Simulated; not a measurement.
Checking a run of the unnamed code on a (110) slab of NiGe (cut from a parent of space group no. 62; 16 atoms in the cell). The aim is a self-consistent single point with DFT, PBE, plane waves, PAW files.

This input was run:

Unnamed-code input:
```yaml
# NiGe
crystal:
  lattice:
    - [5.739568, 0.000000, 0.000000]
    - [0.000000, 6.315046, 0.000000]
    - [0.000000, 0.000000, 19.443900]
  atoms:
    - { symbol: Ni, position_ang: [1.775076, 4.508697, 7.533403] }
    - { symbol: Ni, position_ang: [3.964492, 5.392134, 9.013803] }
    - { symbol: Ni, position_ang: [4.644860, 1.301872, 7.565505] }
    - { symbol: Ni, position_ang: [1.094708, 2.283912, 8.981701] }
    - { symbol: Ni, position_ang: [1.775076, 0.059128, 10.430097] }
    - { symbol: Ni, position_ang: [3.964492, 0.942565, 11.910497] }
    - { symbol: Ni, position_ang: [4.644860, 3.167349, 10.462199] }
    - { symbol: Ni, position_ang: [1.094708, 4.149389, 11.878395] }
    - { symbol: Ge, position_ang: [5.240340, 5.327947, 6.999998] }
    - { symbol: Ge, position_ang: [0.499228, 4.572876, 9.547208] }
    - { symbol: Ge, position_ang: [2.370556, 0.482615, 8.098793] }
    - { symbol: Ge, position_ang: [3.369012, 3.103163, 8.448394] }
    - { symbol: Ge, position_ang: [5.240340, 0.878379, 9.896692] }
    - { symbol: Ge, position_ang: [0.499228, 0.123308, 12.443902] }
    - { symbol: Ge, position_ang: [2.370556, 2.348092, 10.995506] }
    - { symbol: Ge, position_ang: [3.369012, 4.968640, 11.345107] }
basis:
  ecutwfc: 105.0
kpoints:
  mp_grid: { grid: [4, 4, 1] }
hamiltonian:
  xc: pbe
  pseudopotentials: { paw: { folder: ./paw }, kind: paw }
scf:
  occupations: { method: fermi_dirac, width: 0.1 }
output:
  forces: true
  eigenvalues: true
  stress: true
```

Output, abridged:

```
   [... lines left out ...]
WARN basis.ecutwfc = 105 eV is below the records' recommended cutoff, and the density's cutoff is lower with it unless basis.ecutrho_ratio is high enough to …
WARN dft: RAYON_NUM_THREADS=1 ignored (pool sized by the plan → 1); use --threads N
Pseudopotentials: kind: paw
Pseudopotential: Ni, paw, valence charge 18
Pseudopotential: Ge, paw, valence charge 14
Crystal: 16 atoms, lattice volume = 704.757 Å³
Basis set: ecut = 105 eV, 1715 PW (Γ), exchange–correlation on 40×48×144 points (8 copies of the dense FFT grid, shifted against one another)
Bands: 154, of which v1, the nominal top of the filled ones, is band 128 counted from 1 (127 counted from 0)
Symmetry: 2 space group operations
Space group: P-1 (ITA 2), of the structure as read, at distance tolerance 8.9e-5 Å
k-points: 10 of 16
Initial density: superposition of atomic densities (neutral atoms: chi_scale 0, normalization atom)
Initial wavefunctions: pseudopotential atomic-orbital guess
Eigensolver: davidson
Functional: x = pbe(κ = 0.804, μ = 0.2195149727645171), c = pbe(β = 0.06672455060314922)
SCF iter   1: F=—  HF=-79248.153494 eV  |F-HF|=—  |Δ(HF+E_count)|=         —  Δρ=1.06e0  dr2=7.76e3  ethr=3.10e-3  ⟨swp⟩=9.8  Hψ=7739  notcnv=0  defer=3
all-band conjugate gradients solve this SCF's bands
preconditioner: auto → LDOS
SCF iter   2: F=—  HF=-77135.856441 eV  |F-HF|=—  |Δ(HF+E_count)|=    2.11e3  Δρ=5.13e-1  dr2=1.75e3  ethr=3.10e-3  ⟨swp⟩=21.4  Hψ=28071  notcnv=0  defer=9
   [... lines left out ...]
SCF iter  14: F=—  HF=-76195.609495 eV  |F-HF|=—  |Δ(HF+E_count)|=   6.70e-8  Δρ=4.21e-5  dr2=9.23e-6  ethr=5.84e-9  ⟨swp⟩=1.4  Hψ=1488  notcnv=0  defer=56
SCF iter  15: F=—  HF=-76195.609497 eV  |F-HF|=—  |Δ(HF+E_count)|=   1.33e-6  Δρ=1.41e-5  dr2=1.13e-6  ethr=3.60e-9  ⟨swp⟩=1.9  Hψ=1902  notcnv=0  defer=56
SCF iter  16: F=-76195.609497 eV  HF=-76195.609497 eV  |F-HF|=5.14e-9  |Δ(HF+E_count)|=   1.23e-7  Δρ=3.25e-6  dr2=5.85e-8  ethr=3.91e-11  ⟨swp⟩=23.3  Hψ=11800  notcnv=0
SCF 1 converged in 16 iterations: F = -76195.609497 eV  dr2 = 5.85e-8
Free energy (F): -76195.609497 eV
Internal energy: -76195.207270 eV  (E = F + TS)
E sigma→0 (E₀):  -76195.408383 eV
Entropy (-TS):   -0.402227 eV (-25.139 meV/atom)
Fermi energy:    -5.436095 eV
--- Forces (eV/Å), atoms counted from 1 ---
  atom   1  Ni    -2.83700354    -0.66247425   -19.79139684
  atom   2  Ni    -1.32871320    -6.49850428     4.31115398
  atom   3  Ni     3.97559870     6.06623609   -20.49574626
  atom   4  Ni    -2.51771609    -6.86045589    -4.68615420
  atom   5  Ni     1.32871320     6.49850428    -4.31115398
  atom   6  Ni     2.83700354     0.66247425    19.79139684
  atom   7  Ni     2.51771609     6.86045589     4.68615420
   [... lines left out ...]
  atom  16  Ge     2.92474894    -5.50720579     9.63982949
--- Stress (GPa, compression-positive) ---
       10.153108       2.461367      -0.629747
        2.461367      38.793574       9.867133
       -0.629747       9.867133      22.400701
  P = ⅓ Tr σ = 23.7825 GPa (237.825 kbar)
  The stress holds the Pulay correction. Without it, at fixed plane waves, as pw.x and ABINIT print it: P = -2554.6038 GPa
```

Problem. Is this run sound? If not, what is wrong?

Solution. The run is not sound. The fault is a basis or grid far too coarse for these potentials. The error of an incomplete plane-wave basis or grid does not cancel at such settings. To fix it, restore the cutoff that the potentials need and check convergence. The run converged in 16 iterations without an error; against the sound input the free energy rises by 305 eV/atom and the largest force goes from 0.926 to 21.74 eV/Å.

The sound input it was made from differs as follows (other fixes are possible):
```diff
-basis:
-  ecutwfc: 105.0
-  occupations: { method: fermi_dirac, width: 0.1 }
+  occupations: { method: fermi_dirac, width: 0.1 eV }
```

With that input, the run converged in 14 iterations: free energy E − TS (on the zero of these files) -81075.0155 eV; Fermi level (on the code's own zero) 1.57 eV; pressure averaged over the cell with its vacuum -0.42 GPa; largest force (vector length) 0.926 eV/Å (DFT, PBE, plane waves, PAW files).

On the sound input: the starting cell comes from a database of computed structures (which also holds hypothetical and non-ambient phases and stackings), without a prior relaxation at this level. The slab is cut from that crystal, and its faces are unrelaxed. Its lattice was rescaled in the plane by a random factor within 2.5 % of one. Spin polarisation is off.
